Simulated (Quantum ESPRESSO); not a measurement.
```
Ca(GeRu)2
1.0
    2.13697    -2.13697     4.99934
    2.13697     2.13697     4.99934
   -2.13697    -2.13697     4.99934
Ca Ge Ru
1 2 2
Direct
  0.00000   0.01500   0.01500
  0.00000   0.36627   0.36627
  0.00000   0.63373   0.63373
  0.50000   0.25000   0.75000
  0.50000   0.75000   0.25000
```

Level of theory: LDA (PZ), GBRV 1.5 ultrasoft (LDA) pseudopotentials (plane waves; Quantum ESPRESSO 7.5).

The set-up and first iterations of a Quantum ESPRESSO log for CaGe₂Ru₂ (I4mm, 5 atoms in the cell):

```
     G-vector sticks info
     --------------------
     sticks:   dense  smooth     PW     G-vecs:    dense   smooth      PW
     Sum        2645    1313    389                83293    29367    4711

     bravais-lattice index     =            7
     lattice parameter (alat)  =       8.0766  a.u.
     unit-cell volume          =     616.2617 (a.u.)^3
     number of atoms/cell      =            5
     number of atomic types    =            3
     number of electrons       =        70.00
     number of Kohn-Sham states=           42
     kinetic-energy cutoff     =      50.0000  Ry
     charge density cutoff     =     400.0000  Ry
     scf convergence threshold =      1.0E-10
     mixing beta               =       0.7000
     number of iterations used =            8  plain     mixing
     energy convergence thresh.=      1.0E-04
     force convergence thresh. =      3.9E-05
     Exchange-correlation= SLA  PZ   NOGX NOGC
   [... lines left out ...]
         3        Ge     tau(   3) = (   0.0000000   0.0000000   1.4825843  )
         4        Ru     tau(   4) = (  -0.5000000   0.0000000   0.5848643  )
         5        Ru     tau(   5) = (   0.0000000   0.5000000   0.5848643  )

   Crystallographic axes

     site n.     atom                  positions (cryst. coord.)
         1        Ca     tau(   1) = (  0.0000000  0.0150020  0.0150020  )
         2        Ge     tau(   2) = (  0.0000000  0.3662700  0.3662700  )
         3        Ge     tau(   3) = (  0.0000000  0.6337300  0.6337300  )
         4        Ru     tau(   4) = ( -0.5000000  0.2500000  0.7500000  )
         5        Ru     tau(   5) = ( -0.5000000  0.7500000  0.2500000  )

     number of k points=    18  Gaussian smearing, width (Ry)=  0.0073
                       cart. coord. in units 2pi/alat
        k(    1) = (   0.0000000   0.0000000   0.0000000), wk =   0.0160000
        k(    2) = (  -0.2000000   0.0000000   0.0854899), wk =   0.1280000
        k(    3) = (  -0.4000000   0.0000000   0.1709798), wk =   0.1280000
   [... 15 lines left out ...]

     Dense  grid:    83293 G-vectors     FFT dimensions: (  72,  72,  72)

     Smooth grid:    29367 G-vectors     FFT dimensions: (  50,  50,  50)

     Initial potential from superposition of free atoms

     starting charge      67.9938, renormalised to      70.0000

     negative rho (up, down):  1.370E-01 0.000E+00
     Self-consistent Calculation

     iteration #  1     ecut=    50.00 Ry     beta= 0.70

---- Real-time Memory Report at c_bands before calling an iterative solver
           323 MiB given to the printing process from OS
           111 MiB allocation reported by mallinfo(arena+hblkhd)
------------------

     negative rho (up, down):  1.343E-01 0.000E+00

     total energy              =    -889.65162182 Ry
     estimated scf accuracy    <       1.33893514 Ry

     iteration #  2     ecut=    50.00 Ry     beta= 0.70

---- Real-time Memory Report at c_bands before calling an iterative solver
           379 MiB given to the printing process from OS
           135 MiB allocation reported by mallinfo(arena+hblkhd)
------------------

     negative rho (up, down):  1.363E-01 0.000E+00

     total energy              =    -890.03839724 Ry
     estimated scf accuracy    <       0.34750905 Ry

     iteration #  3     ecut=    50.00 Ry     beta= 0.70

---- Real-time Memory Report at c_bands before calling an iterative solver
           380 MiB given to the printing process from OS
           136 MiB allocation reported by mallinfo(arena+hblkhd)
------------------

     negative rho (up, down):  1.360E-01 0.000E+00

     total energy              =    -890.08169040 Ry
     estimated scf accuracy    <       0.39865812 Ry
```

### Question
Will this run converge, and how will it end?

### Answer
The relaxation ended unconverged. It gives no final result for the task that was set. Warnings to mind: WARNING: bfgs curvature condition failed, Theta= 0.937. The log goes on:

```
   [... 6 blocks of this kind left out ...]

     iteration # 10     ecut=    50.00 Ry     beta= 0.70

---- Real-time Memory Report at c_bands before calling an iterative solver
           387 MiB given to the printing process from OS
           142 MiB allocation reported by mallinfo(arena+hblkhd)
------------------

     negative rho (up, down):  1.360E-01 0.000E+00

     total energy              =    -890.14287946 Ry
     estimated scf accuracy    <          7.5E-10 Ry

     iteration # 11     ecut=    50.00 Ry     beta= 0.70

---- Real-time Memory Report at c_bands before calling an iterative solver
           387 MiB given to the printing process from OS
           142 MiB allocation reported by mallinfo(arena+hblkhd)
------------------

     negative rho (up, down):  1.360E-01 0.000E+00
     End of self-consistent calculation

     the Fermi energy is    13.2451 ev

!    total energy              =    -890.14287946 Ry
     estimated scf accuracy    <          6.5E-11 Ry
     smearing contrib. (-TS)   =      -0.00088665 Ry
     internal energy E=F+TS    =    -890.14199281 Ry

     convergence has been achieved in  11 iterations

     negative rho (up, down):  1.360E-01 0.000E+00

     Forces acting on atoms (cartesian axes, Ry/au):

     atom    1 type  1   force =    -0.00000000    0.00000000   -0.01369463
     atom    2 type  2   force =     0.00000000   -0.00000000   -0.00851802
     atom    3 type  2   force =     0.00000000   -0.00000000    0.01331867
     atom    4 type  3   force =     0.00000000    0.00000000    0.00444699
     atom    5 type  3   force =     0.00000000   -0.00000000    0.00444699

     Total force =     0.021841     Total SCF correction =     0.000022

     BFGS Geometry Optimization
   [... lines left out ...]
     the Fermi energy is    13.2655 ev
!    total energy              =    -890.14535827 Ry
     Total force =     0.000205     Total SCF correction =     0.000001
     Final energy             =    -890.1453582741 Ry
   [... lines left out ...]

     File ./work/pwscf.bfgs deleted, as requested
Begin final coordinates

ATOMIC_POSITIONS (crystal)
Ca              -0.0000000000        0.0029193627        0.0029193627
Ge               0.0000000000        0.3665857786        0.3665857786
Ge               0.0000000000        0.6394831834        0.6394831834
Ru              -0.5000000000        0.2530068377        0.7530068377
Ru              -0.5000000000        0.7530068377        0.2530068377
End final coordinates

   JOB DONE.
```

The starting cell comes from a database of computed structures (which also holds hypothetical and non-ambient phases and stackings), without a prior relaxation at this level. Its lattice was rescaled by up to half a per cent. For this run, on top of that: one atom moved by 0.15 angstrom.

The run was DFT, LDA (PZ), plane waves, GBRV 1.5 ultrasoft (LDA) pseudopotentials. Main settings of its input:

| key | value |
|---|---|
| ecutwfc | 50 Ry |
| ecutrho | 400 Ry |
| occupations | smearing |
| smearing | gaussian |
| degauss | 0.0073499 Ry |
| potentials | {Ca: ca_lda_v1.uspp.F.UPF, Ge: ge_lda_v1.4.uspp.F.UPF, Ru: ru_lda_v1.2.uspp.F.UPF} |
| K_POINTS | automatic 5 5 5 0 0 0 |
| forc_conv_thr | 3.9e-05 Ry/bohr |
| conv_thr | 1e-10 Ry |
